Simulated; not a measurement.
Pressure series in LaWN3

Start from LaWN3 (space group Amm2, No. 38; a = 3.969 Å, b = 7.820 Å, c = 8.187 Å; a cell from a computed database, its experimental status unchecked).

Cell and atoms are relaxed at each pressure.

All numbers come from PBEsol, without spin-orbit coupling.

| pressure (GPa) | volume per atom (Å³/atom) |
|---|---|
| -2 | 12.891 |
| -1 | 12.790 |
| 0 | 12.704 |
| 0.7 | 12.649 |
| 1.5 | 12.589 |
| 3 | 12.487 |
| 5 | 12.366 |
| 7.5 | ? |
| 10 | 12.103 |

**Question.** Fit the third-order Birch–Murnaghan form P(V) = (3B₀/2)[(V₀/V)^(7/3) − (V₀/V)^(5/3)]·[1 + (3/4)(B₀′ − 4)((V₀/V)^(2/3) − 1)] (squares taken in P) to the rows shown and predict the withheld row.

**Answer.** Least squares on the printed values gives V₀ = 12.706 Å³/atom, B₀ = 155 GPa, B₀′ = 12.4; this predicts 12.226 Å³/atom, and the run gives 12.228 Å³/atom, 0.002 higher.

Load acts through the strain it causes; cell and atoms are relaxed under it. Stability against distortions was not tested. No other phases were tried under pressure. The final runs are not spin-polarised.
